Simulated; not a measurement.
Input and output of a self-consistent single point for a sheet of TiS2 (3 atoms in the cell) (unnamed code).

Level of theory: PBE, PAW files (plane waves; the unnamed code).

The change in words: vacuum of 6 angstrom (first run: 14 Å). Reference geometry:
```yaml
crystal:
  lattice:
    - [3.39088, 0.00000, 0.00000]
    - [-1.69544, 2.93659, 0.00000]
    - [0.00000, 0.00000, 16.78371]
  atoms:
    - { symbol: Ti, position: [0.00000, 0.00000, 0.50000] }
    - { symbol: S, position: [0.33333, 0.66667, 0.58293] }
    - { symbol: S, position: [0.66667, 0.33333, 0.41707] }
```

Reference input (self-consistent single point, DFT, PBE, plane waves, PAW files): basis.ecutwfc = 30.9 Ry; kpoints.mp_grid.grid = 9 9 1; hamiltonian.xc = pbe; hamiltonian.pseudopotentials = {kind: paw} (the program's default PAW files); scf.occupations.method = cold; scf.occupations.width = 0.0073 Ry. This run's input differs from it in these lines:

Unnamed-code input:
```diff
@@ -5,7 +5,7 @@
     - [-1.695440, 2.936588, 0.000000]
-    - [0.000000, 0.000000, 16.783707]
+    - [0.000000, 0.000000, 8.783712]
   atoms:
     - { symbol: Ti, position: [0.000000, 0.000000, 0.500000] }
-    - { symbol: S, position: [0.333333, 0.666667, 0.582929] }
-    - { symbol: S, position: [0.666667, 0.333333, 0.417071] }
+    - { symbol: S, position: [0.333333, 0.666667, 0.658459] }
+    - { symbol: S, position: [0.666667, 0.333333, 0.341541] }
 basis:
```

The program printed (abridged):

```
SCF iter   1: F=—  HF=-4308.598590 eV  |F-HF|=—  |Δ(HF+E_count)|=         —  Δρ=5.81e-2  dr2=3.81e0  ethr=3.10e-3  ⟨swp⟩=8.2  Hψ=1292  notcnv=0
all-band conjugate gradients solve this SCF's bands
preconditioner: auto → none
SCF iter   2: F=—  HF=-4309.151295 eV  |F-HF|=—  |Δ(HF+E_count)|=   5.53e-1  S|Δr|=    0.00e0  Δρ=1.09e-1  dr2=1.89e1  ethr=3.10e-3  ⟨swp⟩=4.1  Hψ=600  notcnv=0  recentre
   [... lines left out ...]
SCF iter   7: F=—  HF=-4307.662078 eV  |F-HF|=—  |Δ(HF+E_count)|=   1.11e-5  S|Δr|=    0.00e0  Δρ=9.32e-5  dr2=1.03e-5  ethr=4.36e-7  ⟨swp⟩=2.0  Hψ=286  notcnv=0
SCF iter   8: F=—  HF=-4307.662039 eV  |F-HF|=—  |Δ(HF+E_count)|=   3.88e-5  S|Δr|=    0.00e0  Δρ=6.75e-6  dr2=5.53e-8  ethr=4.17e-10  ⟨swp⟩=6.8  Hψ=1251  notcnv=0
SCF iter   9: F=-4307.662039 eV  HF=-4307.662039 eV  |F-HF|=1.55e-8  |Δ(HF+E_count)|=   1.94e-9  S|Δr|=    0.00e0  Δρ=3.32e-6  dr2=1.70e-8  ethr=2.30e-10  ⟨swp⟩=3.0  Hψ=727  notcnv=0
SCF 1 converged in 9 iterations: F = -4307.662039 eV  dr2 = 1.70e-8
Stability not checked (fill_not_monotonic)
Free energy (F): -4307.662039 eV
Internal energy: -4307.660010 eV  (E = F + TS)
E sigma→0 (E₀):  -4307.661363 eV
Entropy (-TS):   -0.002029 eV (-0.676 meV/atom)
Fermi energy:    3.186445 eV
--- Forces (eV/Å), atoms counted from 1 ---
  atom   1  Ti     0.00000000     0.00000000     0.00000000
  atom   2  S      0.00000000     0.00000000     0.47143802
  atom   3  S      0.00000000     0.00000000    -0.47143802
--- Stress (GPa, compression-positive) ---
        2.055904      -0.000000      -0.000000
       -0.000000       2.055904       0.000000
       -0.000000       0.000000       2.502008
  P = ⅓ Tr σ = 2.2046 GPa (22.046 kbar)
  The stress holds the Pulay correction. Without it, at fixed plane waves, as pw.x and ABINIT print it: P = 2.1845 GPa
```

The run converged in 9 iterations. Against the reference run the free energy rises by 2.3 meV/atom and the largest force hardly changes (0.475 to 0.471 eV/Å).

The starting cell was generated: these elements placed on a structure prototype, without a prior relaxation; it need not be a known phase or ordering of this composition. Its lattice was rescaled in the plane by a random factor within 2.5 % of one. Spin polarisation is off, so a magnetic state, if there is one, cannot be reached.
